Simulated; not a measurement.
Worked example: self-consistent single point of SrCl₂ (P1, 3 atoms in the cell) in the unnamed code.

Method of the run: LDA (PW92), default PAW files made with PBE (plane waves; the unnamed code).

```yaml
crystal:
  lattice:
    - [0.00000, 3.49000, 3.49000]
    - [3.49000, 0.00000, 3.49000]
    - [3.49000, 3.49000, 0.00000]
  atoms:
    - { symbol: Sr, position: [0.99730, 0.99108, 0.00238] }
    - { symbol: Cl, position: [0.24109, 0.25738, 0.24815] }
    - { symbol: Cl, position: [0.76162, 0.75154, 0.74947] }
```

Reference input (self-consistent single point, DFT, PBE, plane waves, default PAW files): kpoints.mp_grid.grid = 4 4 4; hamiltonian.xc = pbe; hamiltonian.pseudopotentials = {kind: paw} (the program's default PAW files); scf.occupations.method = fermi_dirac; scf.occupations.width = 0.0037 Ry. This run's input differs from it in these lines:

Unnamed-code input:
```diff
@@ -13,3 +13,3 @@
 hamiltonian:
-  xc: pbe
+  xc: lda
   pseudopotentials: { kind: paw }
```

Output, abridged:

```
SCF iter   1: F=—  HF=-5540.028602 eV  |F-HF|=—  |Δ(HF+E_count)|=         —  Δρ=6.33e-3  dr2=3.61e-2  ethr=1.77e-3  ⟨swp⟩=9.5  Hψ=4144  notcnv=0
all-band conjugate gradients solve this SCF's bands
preconditioner: auto → none
SCF iter   2: F=—  HF=-5540.019127 eV  |F-HF|=—  |Δ(HF+E_count)|=   9.47e-3  Δρ=2.81e-3  dr2=3.06e-3  ethr=1.50e-4  ⟨swp⟩=2.9  Hψ=1308  notcnv=0
SCF iter   3: F=—  HF=-5540.018441 eV  |F-HF|=—  |Δ(HF+E_count)|=   6.87e-4  Δρ=1.15e-3  dr2=5.82e-4  ethr=1.28e-5  ⟨swp⟩=2.3  Hψ=834  notcnv=0
SCF iter   4: F=—  HF=-5540.018304 eV  |F-HF|=—  |Δ(HF+E_count)|=   1.36e-4  Δρ=4.06e-5  dr2=4.32e-7  ethr=2.42e-6  ⟨swp⟩=1.6  Hψ=734  notcnv=0
SCF iter   5: F=—  HF=-5540.018301 eV  |F-HF|=—  |Δ(HF+E_count)|=   3.43e-6  Δρ=9.72e-6  dr2=5.10e-8  ethr=1.80e-9  ⟨swp⟩=3.5  Hψ=1334  notcnv=0
SCF iter   6: F=-5540.018301 eV  HF=-5540.018301 eV  |F-HF|=3.59e-9  |Δ(HF+E_count)|=   9.97e-9  Δρ=2.75e-6  dr2=4.87e-9  ethr=2.12e-10  ⟨swp⟩=3.5  Hψ=2732  notcnv=0
SCF 1 converged in 6 iterations: F = -5540.018301 eV  dr2 = 4.87e-9
Free energy (F): -5540.018301 eV
Internal energy: -5540.018301 eV  (E = F + TS)
E sigma→0 (E₀):  -5540.018301 eV
Fermi energy:    5.311677 eV
--- Forces (eV/Å), atoms counted from 1 ---
  atom   1  Sr     0.10078589     0.00859977     0.15049771
  atom   2  Cl    -0.07145430     0.14315171     0.01556737
  atom   3  Cl    -0.02933907    -0.15175098    -0.16607242
--- Stress (GPa, compression-positive) ---
       -2.803501       0.176337       0.310356
        0.176337      -2.749804      -0.041019
        0.310355      -0.041019      -2.794140
  P = ⅓ Tr σ = -2.7825 GPa (-27.825 kbar)
  The stress holds the Pulay correction. Without it, at fixed plane waves, as pw.x and ABINIT print it: P = -2.7855 GPa
```

The run converged in 6 iterations. Against the reference run the pressure goes from 1.04 to -2.78 GPa, the largest force goes from 0.262 to 0.227 eV/Å and the gap on the mesh goes from 5.322 to 4.859 eV.

The starting cell has typed, rounded lattice constants, without a prior relaxation at this level. Its atoms were displaced at random from the sites of space group no. 225. The unnamed code's pressure includes its estimate of the finite-basis (Pulay) stress.
